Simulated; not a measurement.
Structures of equal composition on the (111) surface of germanium (Ge plane on top): (√3x√3)R30° In adatom at H3; (√3x√3)R30° In adatom at T4. The slabs share one bottom face, and each structure is named by its start. These are constructed structures in small cells; real faces may alloy, dewet or reconstruct in larger ones, and not all known structures of the face are among them. Slabs of about 13 Å, Fermi-Dirac smearing of 0.025 eV. Bottom of the slabs: H caps. Relaxed from the named starts with such symmetry as they have, on meshes of like density; energies extrapolated to zero smearing; spin only where a row says so; no spin-orbit coupling, no U. Brackets mark spin-polarised runs, whose order is one that fits the cell. Where a second, spin-polarised start was run, the lower counts.

The numbers are results of PBE (plane waves to 420 eV, PAW), not measurements.

### Question
Put the candidates in order of energy per 1x1 cell, lowest first, for PBE.

### Answer
(√3x√3)R30° In adatom at T4 (0.000 eV, no gap on the mesh), (√3x√3)R30° In adatom at H3 (0.017 eV, no gap on the mesh)
